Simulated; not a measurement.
## KNbO3: O → Te

Take KNbO$_{3}$ in the cubic perovskite structure (space group Pm-3m, No. 221; a = 4.026 Å) as the base.

The change: full substitution O → Te, then cell and atoms are relaxed.

Calculations: plane-wave PAW DFT at the PBE level (unnamed code 420 eV), scalar-relativistic without spin-orbit coupling. Settings: 6×6×6 k-points, 0.05 eV Fermi–Dirac smearing, for the changed cell.

| quantity | base | changed | shift |
|---|---|---|---|
| volume per atom | 13.06 Å³ | 34.02 Å³ | +20.968 Å³ |
| density | 4.58 g/cm³ | 5.03 g/cm³ | +0.45 g/cm³ |
| lattice parameter a | 4.026 Å | 5.541 Å | +1.515 Å |
| space group | Pm-3m (No. 221) | Pm-3m (No. 221) | – |
| band gap | 1.53 eV | zero | – |

Stability against distortions was not tested. As relaxed here, KNbTe3 is a hypothetical phase, not in the database extracts checked. All final runs are without spin polarisation. Many cubic perovskites are stable only at high temperature; tilts and polar distortions were not tested. KNbTe3 has a high density of states at the Fermi level and may be magnetic at this level. This is not the structure that KNbO3 has at room temperature and ambient pressure.
